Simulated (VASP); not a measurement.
**SnO2: stress against strain**

SnO2 (rutile, P4_2/mnm, 12.142 Å³/atom and stress up to 0.21 GPa in the relaxed cell, c along z) under a strain ε along c (axis z), the other axes held. r2SCAN in VASP (plane waves, PAW), 600 eV, 8×8×10 Γ-centred mesh, Gaussian smearing 0.05 eV; ions are relaxed, or left where forces stay under 0.02 eV/Å, within the symmetry of each cell. Stress is positive for a compressed cell.

Here s stands for strain and y for stress zz.

| strain (%) | stress zz (GPa) |
|---|---|
| -2.00 | ? |
| -1.00 | 4.30 |
| -0.50 | 2.00 |
| 0.00 | -0.21 |
| 0.50 | -2.34 |
| 1.00 | -4.43 |

Q: Fit y against s with a straight line, and predict the withheld value at s = -2.00.

A: Means: s 0, y -0.136. About the means, the sum of products is -10.900 and the sum of squares of s is 2.5000; the slope is their ratio. Least squares gives y = -0.136 - 4.3600·s. Residuals (row less fit): 0.076, -0.044, -0.074, -0.024, 0.066; standard error 0.078 (degrees of freedom: 3). The slope gives the elastic constant C33 = 436 ± 5 GPa (± standard error of the fit, which holds the terms cut off). At the withheld row, y = -0.136 - 4.3600 × (-2.0) = 8.584 GPa. The calculation gives 9.08 GPa, 0.496 GPa above the prediction (3.7 % of the range of y in the table). The row lies outside the fitted rows, so this is an extrapolation. From the scatter of the fitted rows alone, a prediction at this place has a standard error of 0.130 GPa, so the miss is 3.8 times that.

A polynomial of degree 2 through the 8 other runs of the series gives 9.08 there, so most of the miss is curvature that the fit leaves out. Rows are the converged runs of the series near zero and its far end, less any whose ions stayed unrelaxed beside relaxed ones; series whose fitted rows scatter by over a few per cent of the range, as at a crossing or softening among them, aren't shown in this form. Most that stay on the fit to the last digits aren't either.
